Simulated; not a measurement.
KCl: response to strain

Base system: KCl in the rock salt structure (space group Fm-3m, No. 225).

```
CELL_PARAMETERS angstrom
      0.00000     3.19072     3.19072
      3.19072     0.00000     3.19072
      3.19072     3.19072     0.00000
ATOMIC_POSITIONS crystal
  K  0.00000 0.00000 0.00000
  Cl 0.50000 0.50000 0.50000
```

Cartesian axes are those of the cell as printed.

Strains are applied to the cell and any free atomic positions relax.

Calculations: PBE, spin-orbit coupling left out.

Notes on the quantities. energy relative to the base: free energy F.

| change | energy relative to the base | band gap | electron mass |
|---|---|---|---|
| base | 0 meV/atom | 5.05 eV | 0.45 mₑ (at Γ) |
| uniaxial strain ε_zz = −3.00 % | +3.8 meV/atom | 5.13 eV | 0.47 mₑ along z, 0.44 mₑ across (at Γ) |
| uniaxial strain ε_zz = −2.50 % | +2.6 meV/atom | 5.12 eV | 0.47 mₑ along z, 0.44 mₑ across (at Γ) |
| uniaxial strain ε_zz = −2.00 % | +1.6 meV/atom | ? | – |
| uniaxial strain ε_zz = −1.50 % | +0.9 meV/atom | 5.09 eV | 0.45 mₑ (at Γ) |
| uniaxial strain ε_zz = −0.50 % | +0.1 meV/atom | 5.06 eV | 0.45 mₑ (at Γ) |
| uniaxial strain ε_zz = +0.50 % | +0.1 meV/atom | 5.03 eV | 0.45 mₑ (at Γ) |
| uniaxial strain ε_zz = +1.00 % | +0.3 meV/atom | 5.01 eV | 0.45 mₑ (at Γ) |
| uniaxial strain ε_zz = +1.50 % | ? | 5.00 eV | 0.46 mₑ (at Γ) |
| uniaxial strain ε_zz = +2.50 % | ? | 4.96 eV | – |

Question: Complete the table.

Answer: 
- uniaxial strain ε_zz = −2.00 %, band gap: 5.11 eV
- uniaxial strain ε_zz = +1.50 %, energy relative to the base: +0.8 meV/atom
- uniaxial strain ε_zz = +2.50 %, energy relative to the base: +2.0 meV/atom

Effective masses come from finite differences of ±0.01 Å⁻¹. Whether these cells are dynamically stable was not tested.
